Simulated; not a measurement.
# Converging the k-point mesh at a smearing width of 0.3 eV: P (Cm, 4 atoms in the cell)

```
CELL_PARAMETERS angstrom
      1.64672    -5.21380     0.00000
      1.64672     5.21380     0.00000
      0.00000     0.00000     4.35810
ATOMIC_POSITIONS crystal
  P  0.10170 0.89830 0.93087
  P  0.39830 0.60170 0.41940
  P  0.60170 0.39830 0.58060
  P  0.89830 0.10170 0.08060
```

Computed with PBE (plane waves, PAW).

Base settings: basis.ecutwfc = 420 eV; kpoints.mp_grid.grid = 8 8 6; hamiltonian.xc = pbe; hamiltonian.pseudopotentials = {kind: paw} (the program's default PAW files); scf.occupations.method = fermi_dirac; scf.occupations.width = 0.05 eV.

In this ladder: scf.occupations.width = 0.3 eV.

Only quantities that move along the ladder and can be compared are tabulated.

The count of work is k-points × plane waves × bands × iterations; it is no time. Core times come from one kind of shared machine, to one figure; runs under 30 s give none.

The starting cell has typed, rounded lattice constants, without a prior relaxation at this level. Its lattice was rescaled by up to half a per cent. One atom was moved a little off its site on purpose. The program's pressure includes its estimate of the finite-basis (Pulay) stress.

Steps (kpoints.mp_grid.grid): 4 4 3; 5 5 3; 5 5 4; 7 7 5; 8 8 6; 9 9 7; 11 11 8; 14 14 10; 17 17 12; 20 20 15; 25 25 18.

**Question.** What is the coarsest kpoints.mp_grid.grid that holds the pressure within 0.05 GPa of the last step, with all finer ones?

**Answer.** 7 7 5, at 0.025 of the last step's count of work; the step before is off by 0.13 GPa.

**Question.** What is the coarsest kpoints.mp_grid.grid that holds the forces within 0.02 eV/Å of the last step, with all finer ones?

**Answer.** 5 5 4, at 0.011 of the last step's count of work; the step before is off by 0.036 eV/Å.

**Question.** What is the coarsest kpoints.mp_grid.grid that holds the free energy within 0.5 meV/atom of the last step, with all finer ones?

**Answer.** 8 8 6, at 0.039 of the last step's count of work; the step before is off by 0.61 meV/atom.

```csv
kpoints.mp_grid.grid,free energy less the last step's (meV/atom),pressure (GPa),largest difference of a force vector from the last step's (eV/Å),count of work / last,core time / last (rough)
4 4 3,24.45,2.97,0.061,0.0058,–
5 5 3,9.95,2.82,0.036,0.0082,–
5 5 4,5.97,2.96,0.010,0.011,–
7 7 5,0.61,2.84,0.010,0.025,–
8 8 6,0.23,2.83,0.003,0.039,–
9 9 7,0.07,2.84,0.002,0.054,–
11 11 8,0.00,2.83,0.001,0.092,–
14 14 10,0.00,2.84,0.000,0.18,–
17 17 12,0.00,2.84,0.000,0.32,0.3
20 20 15,0.00,2.84,0.000,0.54,0.5
25 25 18,0.00,2.84,0.000,1.0,1
```

Keys are those of the program.
